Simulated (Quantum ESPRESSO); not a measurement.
**A self-consistent single point of ZrC (Fm-3m, 2 atoms in the cell) with Quantum ESPRESSO**

Computed with PBE, PseudoDojo standard norm-conserving (PBE) pseudopotentials (plane waves; Quantum ESPRESSO).

Input:

```fortran
&control
    calculation = 'scf'
    outdir = './work'
    pseudo_dir = './'
    tprnfor = .true.
    tstress = .true.
/
&system
    ibrav = 2
    celldm(1) = 8.7386000469
    nat = 2
    ntyp = 2
    ecutwfc = 85
    occupations = 'smearing'
    smearing = 'fermi-dirac'
    degauss = 0.0073499
/
&electrons
    conv_thr = 1.0d-10
    mixing_beta = 0.3
/
ATOMIC_SPECIES
Zr    91.2240  Zr.upf
C     12.0110  C.upf
ATOMIC_POSITIONS crystal
Zr    0.0000000000    0.0000000000    0.0000000000
C     0.5000000000    0.5000000000    0.5000000000
K_POINTS automatic
10 10 10  0 0 0
```

Log, with long lists cut:

```
     G-vector sticks info
     --------------------
     sticks:   dense  smooth     PW     G-vecs:    dense   smooth      PW
     Sum         889     889    265                17573    17573    2891

     bravais-lattice index     =            2
     lattice parameter (alat)  =       8.7386  a.u.
     unit-cell volume          =     166.8267 (a.u.)^3
     number of atoms/cell      =            2
     number of atomic types    =            2
     number of electrons       =        16.00
     number of Kohn-Sham states=           12
     kinetic-energy cutoff     =      85.0000  Ry
     charge density cutoff     =     340.0000  Ry
     scf convergence threshold =      1.0E-10
     mixing beta               =       0.3000
     number of iterations used =            8  plain     mixing
     Exchange-correlation= PBE
                           (   1   4   3   4   0   0   0)

     crystal axes: (cart. coord. in units of alat)
               a(1) = (  -0.500000   0.000000   0.500000 )
               a(2) = (   0.000000   0.500000   0.500000 )
               a(3) = (  -0.500000   0.500000   0.000000 )

     reciprocal axes: (cart. coord. in units 2 pi/alat)
               b(1) = ( -1.000000 -1.000000  1.000000 )
               b(2) = (  1.000000  1.000000  1.000000 )
               b(3) = ( -1.000000  1.000000 -1.000000 )

     ./Zr.upf
     Pseudo is Norm-conserving + core correction, Zval = 12.0
     Using radial grid of 1622 points,  6 beta functions with:

     ./C.upf
     Pseudo is Norm-conserving + core correction, Zval =  4.0
     Using radial grid of 1248 points,  4 beta functions with:

     atomic species   valence    mass     pseudopotential
     Zr               12.00    91.22400     Zr( 1.00)
     C                 4.00    12.01100     C ( 1.00)

     48 Sym. Ops., with inversion, found

   Cartesian axes

     site n.     atom                  positions (alat units)
         1        Zr     tau(   1) = (   0.0000000   0.0000000   0.0000000  )
         2        C      tau(   2) = (  -0.5000000   0.5000000   0.5000000  )

     number of k points=    47  Fermi-Dirac smearing, width (Ry)=  0.0073
                       cart. coord. in units 2pi/alat
        k(    1) = (   0.0000000   0.0000000   0.0000000), wk =   0.0020000
        k(    2) = (  -0.1000000   0.1000000  -0.1000000), wk =   0.0160000
        k(    3) = (  -0.2000000   0.2000000  -0.2000000), wk =   0.0160000
   [... 44 lines left out ...]

     Dense  grid:    17573 G-vectors     FFT dimensions: (  40,  40,  40)

     Initial potential from superposition of free atoms

     starting charge      15.9976, renormalised to      16.0000

     Self-consistent Calculation

     iteration #  1     ecut=    85.00 Ry     beta= 0.30
     Davidson diagonalization with overlap
     ethr =  1.00E-02,  avg # of iterations =  2.1

     total energy              =    -113.29620769 Ry
     estimated scf accuracy    <       0.59777515 Ry

     iteration #  2     ecut=    85.00 Ry     beta= 0.30
     Davidson diagonalization with overlap
     ethr =  3.74E-03,  avg # of iterations =  2.0

     total energy              =    -113.40889356 Ry
     estimated scf accuracy    <       0.00507901 Ry

     iteration #  3     ecut=    85.00 Ry     beta= 0.30
     Davidson diagonalization with overlap
     ethr =  3.17E-05,  avg # of iterations =  5.1

     total energy              =    -113.41101553 Ry
     estimated scf accuracy    <       0.00455260 Ry

   [... 11 blocks of this kind left out ...]

     iteration # 15     ecut=    85.00 Ry     beta= 0.30
     Davidson diagonalization with overlap
     ethr =  1.90E-11,  avg # of iterations =  3.0

     total energy              =    -113.41213407 Ry
     estimated scf accuracy    <          6.2E-10 Ry

     iteration # 16     ecut=    85.00 Ry     beta= 0.30
     Davidson diagonalization with overlap
     ethr =  3.88E-12,  avg # of iterations =  1.2

     End of self-consistent calculation

          k = 0.0000 0.0000 0.0000 (  2229 PWs)   bands (ev):

   -32.1026  -9.7812  -9.7812  -9.7812   4.3412  16.7817  16.7817  16.7817
    16.9351  16.9351  16.9351  18.7865

          k =-0.1000 0.1000-0.1000 (  2181 PWs)   bands (ev):

   -32.0906  -9.8869  -9.7900  -9.7900   4.5862  15.4303  15.7237  15.7237
    17.3301  17.3301  17.7945  19.9482

   [... 45 blocks of this kind left out ...]

     the Fermi energy is    15.8327 ev

!    total energy              =    -113.41213407 Ry
     estimated scf accuracy    <          4.8E-11 Ry
     smearing contrib. (-TS)   =      -0.00079219 Ry
     internal energy E=F+TS    =    -113.41134188 Ry

     The total energy is F=E-TS. E is the sum of the following terms:
     one-electron contribution =      -5.13583115 Ry
     hartree contribution      =      12.08348433 Ry
     xc contribution           =     -24.44062321 Ry
     ewald contribution        =     -95.91837186 Ry

     convergence has been achieved in  16 iterations

     Forces acting on atoms (cartesian axes, Ry/au):

     atom    1 type  1   force =     0.00000000   -0.00000000    0.00000000
     atom    2 type  2   force =    -0.00000000   -0.00000000   -0.00000000

     Total force =     0.000000     Total SCF correction =     0.000000

          total   stress  (Ry/bohr**3)                   (kbar)     P=      136.39
   0.00092716   0.00000000   0.00000000          136.39        0.00        0.00
   0.00000000   0.00092716  -0.00000000            0.00      136.39       -0.00
   0.00000000  -0.00000000   0.00092716            0.00       -0.00      136.39

   JOB DONE.
```

The run converged in 16 iterations.

The starting cell comes from a database of computed structures (which also holds hypothetical and non-ambient phases and stackings), without a prior relaxation at this level. Its lattice was rescaled by a random factor within 2.5 % of one. With a pressure of about 14 GPa the cell is away from its equilibrium volume at this level.

Cost on one core of a shared machine: roughly 60 s.
